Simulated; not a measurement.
ZnSe under load (space group F-43m), the program with PBE with spin-orbit coupling, rigid bands. Condition of this run: hydrostatic pressure of -2.4 GPa (compression positive) (the target of the relaxation). Band gap 1.08 eV, N_c = 7.78e17 cm⁻³ and N_v = 2.70e19 cm⁻³ at 300 K, conductivity masses of 0.101 mₑ (electrons) and 0.708 mₑ (holes). Take k_BT = 0.02585 eV.

Q: Find the intrinsic carrier density and the intrinsic Fermi level.

A: n_i = √(N_c N_v) exp(−E_g/2k_BT) = 4.58e18 × exp(−20.89) = 3.9e9 cm⁻³. The level lies (k_BT/2) ln(N_v/N_c) = 46 meV from mid-gap (positive towards the conduction band). Each 0.1 eV added to the gap lowers n_i by a factor of 6.9.

Q: What thermal injection velocity √(2k_BT/πm) limits a ballistic channel?

A: 1.69e7 cm/s for electrons and 6.39e6 cm/s for holes, a ratio of √(m_h/m_e) = 2.65, for dilute carriers.

Q: A film of it is 8 nm thick. Estimate the confinement energies in an infinite well.

A: ħ²π²/(2m t²) = 0.376 eV·nm²/(m/mₑ × t²) gives 58.2 meV for electrons and 8.30 meV for holes, so the gap would widen to about 1.15 eV. Finite barriers and nonparabolic bands lower this, and with several valleys or bands the heaviest mass along the normal sets the lowest level, not this average.

Rigid bands with the computed gap, which PBE puts far too low for ZnSe, so the real intrinsic density is many orders of magnitude smaller; masses take one relaxation time for all states. Geometry: cell and atoms relaxed with PBEsol.
